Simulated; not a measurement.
A bare Li wire along [111], 19 atoms a period, stretched and compressed along its axis from its relaxed period of 3.063 Å, atoms relaxed at each length.

Calculation: PBE (plane waves to 420 eV, PAW). Mesh 1×1×22. No spin polarisation. Isolated but for its images some 11 Å away. An idealised model, cut from the bulk lattice. Only distortions within the start's symmetry and period were free. Buckling under compression is shut out by symmetry and the short period. Energies are free energies at a Fermi–Dirac width of 0.05 eV, from the unstrained cell.

```json
[
 {"strain (%)": "-3.0", "energy (meV a period)": "+31", "axial force (nN)": "-1.13"},
 {"strain (%)": "-1.5", "energy (meV a period)": "+8", "axial force (nN)": "-0.57"},
 {"strain (%)": "0.0", "energy (meV a period)": "0", "axial force (nN)": "-0.01"},
 {"strain (%)": "+1.5", "energy (meV a period)": "+7", "axial force (nN)": "+0.51"},
 {"strain (%)": "+3.0", "energy (meV a period)": "+26", "axial force (nN)": "+0.92"},
 {"strain (%)": "+6.0", "energy (meV a period)": "+104", "axial force (nN)": "+1.84"}
]
```

The slope of the force at zero strain is 36 nN.
